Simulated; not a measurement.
This concerns the formation energy of RuO2 (rutile, P4₂/mnm) from the elements. Reaction: Ru (hcp) + O2 (gas) → RuO2 (rutile). The sign is products less reactants. The value is per atom of the solid.

RuO2 (rutile, P4₂/mnm), 6 atoms in the cell; metallic (partly filled levels) with PBE; spin state with PBE: run without spin. Conventional cell: a = 4.5234 Å, b = 4.5234 Å, c = 3.1189 Å, α = 90.00°, β = 90.00°, γ = 90.00°.

Method: PAW, neutral cells at 0 K with nuclei at rest, on structures from PBE. The program runs with its default PAW set. Other levels take these structures. The lattices are those relaxed with PBE, so at other levels the solids can be strained, which adds to the spread. A dispersion term (D3(BJ), or D4 for r2SCAN) was computed beside these levels and is taken off wherever the name lacks it. No Hubbard U is applied.

Measured enthalpy at 298 K, from tabulated formation enthalpies: -1.05 eV/atom (as tabulated in Friedrich and co-workers, 2018, arXiv:1811.08952). It holds thermal and zero-point parts that the computed values lack, which would shift all levels alike, taken here as about 0.04 eV/atom at most.

Problem. Give the error of each level (PBE, LDA, PBEsol, RPBE, r2SCAN) against measurement.

Solution. 
| Level | computed (eV/atom) | computed less measured |
|---|---|---|
| PBE | -1.02 | 0.03 |
| PBEsol | -1.11 | -0.06 |
| r2SCAN | -1.18 | -0.13 |
| RPBE | -0.85 | 0.20 |
| LDA | -1.37 | -0.32 |

PBE comes closest as the numbers stand, but a common shift within 0.04 eV/atom could hand that to PBEsol; LDA misses by 0.32 eV/atom.
